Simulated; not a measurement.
A structure of La 24R (hcchhchc) (a stacking that need not occur in nature) off equilibrium:

```
CELL_PARAMETERS angstrom
      3.74059     0.00000     0.00000
     -1.87030     3.23945     0.00000
      0.00000     0.00000    73.30039
ATOMIC_POSITIONS crystal
  La 0.00000 0.00000 0.00000
  La 0.66667 0.33333 0.04167
  La 0.33333 0.66667 0.08333
  La 0.00000 0.00000 0.12500
  La 0.33333 0.66667 0.16667
  La 0.00000 0.00000 0.20833
  La 0.66667 0.33333 0.25000
  La 0.00000 0.00000 0.29167
  La 0.33333 0.66667 0.33333
  La 0.00000 0.00000 0.37500
  La 0.66667 0.33333 0.41667
  La 0.33333 0.66667 0.45833
  La 0.66667 0.33333 0.50000
  La 0.33333 0.66667 0.54167
  La 0.00000 0.00000 0.58333
  La 0.33333 0.66667 0.62500
  La 0.66667 0.33333 0.66667
  La 0.33333 0.66667 0.70833
  La 0.00000 0.00000 0.75000
  La 0.66667 0.33333 0.79167
  La 0.00000 0.00000 0.83333
  La 0.66667 0.33333 0.87500
  La 0.33333 0.66667 0.91667
  La 0.66667 0.33333 0.95833
```

All values below come from PBE (plane waves to 420 eV, PAW). No spin–orbit coupling. Its k-point mesh 27×27×2, Fermi–Dirac width 0.1 eV.

What forces act on the atoms (eV/Å, in the order given), and what is the pressure?


| atom | Fx | Fy | Fz |
|---|---|---|---|
| La1 | 0.000 | 0.000 | -0.051 |
| La2 | 0.000 | 0.000 | 0.075 |
| La3 | 0.000 | 0.000 | -0.063 |
| La4 | 0.000 | 0.000 | -0.023 |
| La5 | 0.000 | 0.000 | 0.066 |
| La6 | 0.000 | 0.000 | 0.003 |
| La7 | 0.000 | 0.000 | -0.004 |
| La8 | 0.000 | 0.000 | -0.002 |
| La9 | 0.000 | 0.000 | -0.051 |
| La10 | 0.000 | 0.000 | 0.075 |
| La11 | 0.000 | 0.000 | -0.063 |
| La12 | 0.000 | 0.000 | -0.023 |
| La13 | 0.000 | 0.000 | 0.066 |
| La14 | 0.000 | 0.000 | 0.003 |
| La15 | 0.000 | 0.000 | -0.004 |
| La16 | 0.000 | 0.000 | -0.002 |
| La17 | 0.000 | 0.000 | -0.051 |
| La18 | 0.000 | 0.000 | 0.075 |
| La19 | 0.000 | 0.000 | -0.063 |
| La20 | 0.000 | 0.000 | -0.023 |
| La21 | 0.000 | 0.000 | 0.066 |
| La22 | 0.000 | 0.000 | 0.003 |
| La23 | 0.000 | 0.000 | -0.004 |
| La24 | 0.000 | 0.000 | -0.002 |

Pressure: 0.21 GPa.
